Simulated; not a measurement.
## Quick settings and what they miss: Ti₂N (I4_1/amd, 6 atoms in the cell)

Self-consistent single point.

```
Ti2N
1.0
   -2.06127     2.06127     4.41136
    2.06127    -2.06127     4.41136
    2.06127     2.06127    -4.41136
Ti N
4 2
Direct
  0.98183   0.48183   0.50000
  0.23183   0.23183   0.00000
  0.76817   0.76817   0.00000
  0.51817   0.01817   0.50000
  0.75000   0.25000   0.50000
  0.00000   0.00000   0.00000
```

Method: PBEsol, PAW files made with PBE (plane waves).

Base settings: basis.ecutwfc = 30.9 Ry; kpoints.mp_grid.grid = 11 11 11; hamiltonian.xc = pbesol; hamiltonian.pseudopotentials = {kind: paw} (the program's default PAW files); scf.occupations.method = fermi_dirac; scf.occupations.width = 0.0037 Ry.

Tight run (finer mesh or higher cutoff; not a proven limit): basis.ecutwfc: 30.9 Ry → 43.4 Ry; kpoints.mp_grid.grid: 11 11 11 → 15 15 15; scf.convergence.dr2_threshold: default (1e-07 eV) → 1e-09 eV. It gave Fermi level (on the code's own zero) 14.23 eV; pressure -3.13 GPa; largest force (vector length) 0.167 eV/Å.

Quick runs, as changes from the base:
- A: the base itself
- B: basis.ecutwfc: 30.9 Ry → 15.4 Ry; kpoints.mp_grid.grid: 11 11 11 → 4 4 4; scf.occupations.method: fermi_dirac → gaussian; scf.occupations.width: 0.0037 Ry → 0.0147 Ry; kpoints.mp_grid.shift: default → 0.5 0.5 0.5
- C: kpoints.mp_grid.grid: 11 11 11 → 4 4 4; scf.occupations.method: fermi_dirac → cold; scf.occupations.width: 0.0037 Ry → 0.02 Ry; scf.convergence.dr2_threshold: default (1e-07 eV) → 0.0001 eV
- D: basis.ecutwfc: 30.9 Ry → 21.7 Ry; kpoints.mp_grid.grid: 11 11 11 → 4 4 4; scf.occupations.width: 0.0037 Ry → 0.01 Ry; kpoints.mp_grid.shift: default → 0.5 0.5 0.5
- E: basis.ecutwfc: 30.9 Ry → 18.4 Ry; kpoints.mp_grid.grid: 11 11 11 → 6 6 6; scf.occupations.method: fermi_dirac → methfessel_paxton; scf.occupations.width: 0.0037 Ry → 0.0367 Ry
- F: basis.ecutwfc: 30.9 Ry → 24.6 Ry; kpoints.mp_grid.grid: 11 11 11 → 6 6 6; scf.occupations.method: fermi_dirac → gaussian; scf.occupations.width: 0.0037 Ry → 0.02 Ry

Energies are extrapolated to zero smearing width, which holds to low order in the width alone.

The count of work is k-points × plane waves × bands × iterations; it is no time. 

Pressures in the table are the program's without its Pulay estimate, at a fixed set of plane waves; the tight run's value above holds the estimate.

The starting cell comes from a database of computed structures (which also holds hypothetical and non-ambient phases and stackings), without a prior relaxation at this level. Its lattice was rescaled by a random factor within 2.5 % of one. Spin polarisation is off, so a magnetic state, if there is one, cannot be reached. In the base run, with a pressure of about -3 GPa the cell is away from its equilibrium volume at this level.

```csv
run,energy less tight (meV/atom),pressure less tight (GPa),largest miss in a force vector (eV/Å),count of work / tight
A,2.5,-0.16,0.000,0.23
B,2065.1,-120.67,0.212,0.0060
C,6.8,-0.13,0.038,0.015
D,137.9,-11.97,0.043,0.012
E,601.5,-45.53,0.279,0.023
F,27.5,-2.89,0.032,0.039
```

Among the runs at the tight run's level, the energy misses run from 2.5 to 2065.1 meV/atom.

Keys are those of the program.
